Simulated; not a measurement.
# A computed series for Os: response to strain

The parent structure is Os in the hcp (Mg type) structure (space group P6_3/mmc, No. 194; a = 2.754 Å, c = 4.347 Å; relaxed with 0.1 eV smearing). Axes: x lies along a and z along c of the hexagonal cell.

Strains are applied to the cell and any free atomic positions relax.

All numbers come from PBE (PAW; 420 eV plane waves; no SOC).

Notes on the quantities. energy relative to the base: free energy F; pressure: mean of the normal stresses, compression positive.

```json
[
 {"change": "base", "energy relative to the base": "0 meV/atom", "shortest interatomic distance": "2.693 Å", "pressure": "0.0 GPa"},
 {"change": "tensor shear ε_xz = +0.86 %", "energy relative to the base": "+3.4 meV/atom", "shortest interatomic distance": "2.674 Å", "pressure": "0.1 GPa"},
 {"change": "tensor shear ε_xz = +1.43 %", "energy relative to the base": "+9.3 meV/atom", "shortest interatomic distance": "2.662 Å", "pressure": "0.3 GPa"},
 {"change": "tensor shear ε_xz = +2.00 %", "energy relative to the base": "+18 meV/atom", "shortest interatomic distance": "2.651 Å", "pressure": "0.6 GPa"},
 {"change": "tensor shear ε_xz = +1.14 %", "energy relative to the base": "+5.9 meV/atom", "shortest interatomic distance": "2.668 Å", "pressure": "0.2 GPa"},
 {"change": "tensor shear ε_xz = +1.71 %", "energy relative to the base": "+13 meV/atom", "shortest interatomic distance": "2.657 Å", "pressure": "0.5 GPa"},
 {"change": "tensor shear ε_xz = +0.57 %", "energy relative to the base": "+1.5 meV/atom", "shortest interatomic distance": "2.681 Å", "pressure": "0.1 GPa"},
 {"change": "tensor shear ε_xz = +0.29 %", "energy relative to the base": "+0.4 meV/atom", "shortest interatomic distance": "2.687 Å", "pressure": "0.0 GPa"}
]
```

No phonon test of stability was made. The final runs are not spin-polarised.
